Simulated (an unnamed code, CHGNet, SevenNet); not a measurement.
# InSe (P6₃/mmc, No. 194; start mp-20485; another space group than a measured phase of this formula): properties by level of theory

```tsv
level (code)	equilibrium lattice constant a (Å)	lattice parameter c (Å)
CHGNet-r²SCAN (CHGNet)	4.146	16.820
SevenNet-0 (SevenNet)	4.089	17.682
PBEsol (unnamed code)	4.006	17.004
PBE-D3(BJ) (unnamed code)	4.032	16.761
PBE-D4 (unnamed code)	4.029	16.723
```

Caveats: the relaxation could not lower the start's symmetry, so the cell can be a saddle point above a distorted one (CHGNet-r²SCAN, SevenNet-0, PBEsol, PBE-D3(BJ), PBE-D4). The unnamed code's density-functional and Hartree–Fock values are scalar-relativistic unless marked +SOC, with PAW data made under PBE.

Static lattice: no zero-point or thermal effects.

A start named mp-… is a Materials Project structure, which can be a computed phase never made.

The unnamed code is a quantum-chemistry and plane-wave program.
